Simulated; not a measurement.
System: interstitial Be in 2H silicon carbide (charge state +2). The step: one Be atom jumps by itself; the atom moves 2.53 Å along (0.00, 0.00, 0.50) of the unit cell; the moving atom starts with neighbours 3 C at 1.75; 3 Si at 2.19 Å and ends with 3 C at 1.75; 3 Si at 2.19 Å. DFT values are from the program (plane-wave PAW, 420 eV unless said) in a cell of 72 host sites, spin-restricted, static, with no finite-size correction. The host's phase is taken as given; its stability against other phases was not computed. The charge state is imposed; whether it is stable for some Fermi level was not computed. Sites that were not tried may lie lower. For the PBE band: the check of the saddle point's order was inconclusive, and it lies on a symmetry element of the cell, where a band can be held.

| Level | Forward barrier (eV) | Cost of the band or of the saddle's single point |
|---|---|---|
| CHGNet universal potential (has no charge state), its own band | 1.19 | - |
| PBE, the Γ point alone, band relaxed | 1.75 | around 7 core-minutes (rough) |
| PBE, a 2×2×2 k-point mesh shifted by half a step along c, same geometries | 1.63 | about 40 core-seconds (a rough figure) |
| r2SCAN at 500 eV, the Γ point alone, same geometries | ___ | very roughly 25 core-seconds |

Task: Some entries are withheld; supply them.

Result: 
- r2SCAN at 500 eV, the Γ point alone, same geometries, Forward barrier (eV): 1.81

At the Γ point alone and the same geometries, HSE06 less PBE is +0.085 eV for this barrier.

The program is an electronic-structure code.
